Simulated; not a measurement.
The parent structure is MgO in the rock salt structure (space group Fm-3m, No. 225; a = 4.2044 Å). Axes: x, y, z lie along the cube axes.

All numbers come from r2SCAN/PAW, spin-orbit coupling left out.

Before the change:

```
Item                 Value
-------------  -----------
Gap character  direct at Γ
```

One thing is altered: biaxial strain −2.50 %, plane normal [001], relaxed out of plane (Cartesian); in-plane vectors clamped, the third vector and the atoms free.

Estimate the effect on the hole mass.

Before the change, three bands meet at the valence band edge at Γ, with hole masses of 0.42, 2.1 and 2.1 mₑ along each cube axis. The strain splits them and leaves a single band on top, whose hole mass is 0.40 mₑ out of plane, 2.1 mₑ in plane.

How does this affect the gap character?

The gap character remains direct at Γ.

Masses are band curvatures over ±0.01 Å⁻¹ around the edge. Whether these cells are dynamically stable was not tested. Labels are those of the standard path for the cell's own space group.
